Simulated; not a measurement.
# Pressure series in CsPbBr3

Consider CsPbBr3 in the cubic perovskite structure (space group Pm-3m, No. 221; a = 5.872 Å).

Cell and atoms are relaxed at each pressure.

Level of theory: PBEsol, PAW, 420 eV (spin-orbit coupling left out).

```tsv
case	hole mass	volume per atom	band gap
base	0.13 mₑ (at R)	40.50 Å³	1.43 eV
pressure −2 GPa	0.20 mₑ (at R)	45.89 Å³	1.86 eV
pressure −1 GPa	0.16 mₑ (at R)	42.69 Å³	(withheld)
pressure 0.3 GPa	0.13 mₑ (at R)	39.95 Å³	(withheld)
pressure 0.7 GPa	0.12 mₑ (at R)	(withheld)	1.30 eV
pressure 1.5 GPa	0.10 mₑ (at R)	38.11 Å³	1.16 eV
pressure 3 GPa	0.079 mₑ (at R)	36.36 Å³	0.91 eV
pressure 5 GPa	(withheld)	34.54 Å³	0.62 eV
pressure 7.5 GPa	–	32.79 Å³	0.29 eV
pressure 10 GPa	–	31.38 Å³	zero
```

Q: Complete the table.

A: 
- pressure −1 GPa, band gap: 1.63 eV
- pressure 0.3 GPa, band gap: 1.37 eV
- pressure 0.7 GPa, volume per atom: 39.28 Å³
- pressure 5 GPa, hole mass: 0.054 mₑ (at R)

A case with no gap was solved on a k-mesh chosen for an insulator, which is coarse for it. With Pb present, leaving out spin-orbit coupling can change the band edges. Load acts through the strain it causes; cell and atoms are relaxed under it. Masses are band curvatures over ±0.01 Å⁻¹ around the edge. Stability against distortions was not tested. No other phases were tried under pressure. The final runs are not spin-polarised. Many cubic perovskites are stable only at high temperature; tilts and polar distortions were not tested. This is not the structure that CsPbBr3 has at room temperature and ambient pressure. The zero or small gap of CsPbBr3 under pressure 7.5 GPa and CsPbBr3 under pressure 10 GPa can change with the level of theory.
